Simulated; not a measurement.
Data:

```
CELL_PARAMETERS angstrom
      2.83903     0.00000     0.00000
      0.00000     2.83903     0.00000
      0.00000     0.00000     2.83903
ATOMIC_POSITIONS crystal
  Fe 0.00000 0.00000 0.00000
  Co 0.50000 0.50000 0.50000
```

Space group of this cell: Pm-3m, CsCl type. The cell is taken as given; by PBEsol its mean pressure is -8.2 GPa.

Signs of the converged moments (0: under 0.4 μB), in the order of the atoms: + +.

All values below come from PBEsol (plane waves, PAW).

Varied: the period of the mesh of the couplings. Costs are rough processor-time ratios of whole runs on one shared host; the tightest setting serves as the reference and is not exact either. The collinear order is imposed.

| setting | rough cost against the tightest | mean-field ordering temperature (K) |
|---|---|---|
| 6×6×6 | about 1/20 | 2400 |
| 8×8×8 | about 1/10 | 2400 |
| 10×10×10 | about 1/9 | 2400 |
| 14×14×14 | within a factor of 2 | 2410 |
| 16×16×16 | 1 | 2400 |

**Question.** Which is the loosest setting from which on the mean-field ordering temperature stays within 240 K of the tightest one?

**Answer.** 6×6×6; its cost against the tightest setting's is about 1/20. Every setting of the series meets this tolerance; the values scatter by about 10 K without a steady trend, so the closer agreement of the loosest mesh with the tightest is chance.
